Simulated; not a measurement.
## PbI2, response to strain

Base system: PbI2 in the CdI2 type structure (space group P-3m1, No. 164; a = 4.560 Å, c = 7.056 Å).

Strains are applied to the cell and any free atomic positions relax.

Computed with r2SCAN+rVV10 (plane waves to 500 eV, PAW, no spin-orbit coupling), earlier PAW set.

| isotropic strain (%) | band gap (eV) |
|---|---|
| -2.47 | 2.45 |
| 0 | 2.59 |
| 0.82 | ? |
| 1.84 | 2.67 |

Task: Fit E_g = E₀ + Dε (ε in %) to the rows shown and predict the withheld row.

Result: Least squares on the printed values gives E₀ = 2.58 eV, D = 51.4 meV per % of strain (largest residual 0.01 eV); this predicts 2.62 eV, and the run gives 2.63 eV, in agreement.

Spin-orbit coupling, missing from the scalar runs, can matter with I and Pb. No phonon test of stability was made.

The program is an electronic-structure code.
